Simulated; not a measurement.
```
CELL_PARAMETERS angstrom
      4.02076     0.00000     0.00000
     -2.01038     3.48208     0.00000
      0.00000     0.00000    38.83000
ATOMIC_POSITIONS crystal
  Ge 0.33333 0.66667 0.27678
  Ge 0.66667 0.33333 0.29714
  Ge 0.66667 0.33333 0.36156
  Ge 0.00000 0.00000 0.38279
  Ge 0.00000 0.00000 0.44667
  Ge 0.33333 0.66667 0.46814
  Ge 0.33333 0.66667 0.53186
  Ge 0.66667 0.33333 0.55333
  Ge 0.66667 0.33333 0.61721
  Ge 0.00000 0.00000 0.63844
  Ge 0.00000 0.00000 0.70286
  Ge 0.33333 0.66667 0.72322
```

Level of theory: PBE+D3(BJ) (plane waves to 420 eV, PAW). Scalar-relativistic, without spin–orbit coupling. Its k-point mesh 12×12×1, Fermi–Dirac width 0.05 eV. A dipole correction is on.

**Question.** Name the layers and their stacking, and give its main results.

**Answer.** 6 layers of germanene, started at parallel, shifted by (1/3,2/3) (facing Ge atop Ge, held by symmetry). With the atoms relaxed and the cell vectors held fixed, the sheets have bonded covalently to each other: it is no longer a van der Waals stack but an unreconstructed Ge(111) slab of the diamond structure, run without spin polarization.
The step of the vacuum level across the stack (top less bottom) is 0.00 eV and the work functions of the lower and upper faces is 4.60 and 4.60 eV.
